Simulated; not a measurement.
# A computed series for Si: element substitutions

The parent structure is Si in the diamond structure (space group Fd-3m, No. 227; a = 5.470 Å).

Each row replaces one element on all its sites; cell and atoms are relaxed.

Method: PBE, PAW, cutoff 420 eV, scalar-relativistic without spin-orbit coupling, earlier PAW set.

Candidates:
(a) Si → Al
(b) Si → Ir
(c) Si → P

Base values:

| Item | Result |
|---|---|
| Lattice parameter a | 5.470 Å |

Q: Order them by lattice parameter a, lowest first.

A: (c) Si → P (5.488 Å), (b) Si → Ir (5.567 Å), (a) Si → Al (6.047 Å)

Stability against distortions was not tested. As relaxed here, Al, Ir and P are hypothetical phases, not in the database extracts checked. All final runs are without spin polarisation.
